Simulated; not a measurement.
Fe₄N (R-3m): band-structure transport figures

Input:

```
Fe4N
1.0
    1.34810     0.77833     8.24326
   -1.34810     0.77833     8.24326
    0.00000    -1.55666     8.24326
Fe N
4 1
Cartesian
  0.00000   0.00000   3.14127
  0.00000   0.00000  21.58852
  0.00000   0.00000  15.35770
  0.00000   0.00000   9.37208
  0.00000   0.00000   0.00000
```
The run started spin-polarised and ended ferromagnetic, with 7.8 μB per cell.

Method: PBE, rigid bands (plane waves, PAW, scalar-relativistic). Condition of this run: functional PBE, cell relaxed with it. How the cell was made: cell and atoms relaxed with PBE.

```yaml
density of states at the Fermi level: 4.55 states/(eV·cell), both spins
bare Sommerfeld coefficient: 2.1 mJ/(mol of atoms·K²)
drude_plasma_energy: 4.2 (x), 4.2 (y), 3.2 (z) eV
root-mean-square Fermi velocity: 2.6e5 m/s
resistivity times τ: 27 (x), 27 (y), 47 (z) ×10⁻²² Ω·m·s
spin_polarisation_of_the_density_of_states: -0.29
spin polarisation of the conductivity (equal τ): 0.21
```

A metal at this level (no band gap); rigid bands, thermally averaged at 300 K, both spins. The ferromagnetic order is imposed at its 0 K moment, whatever the Curie temperature. Spin-orbit coupling is left out. τ is one relaxation time for all states.

Computed structure with no diffraction record at hand here (it may be known, metastable or hypothetical): Fe4N (R-3m).
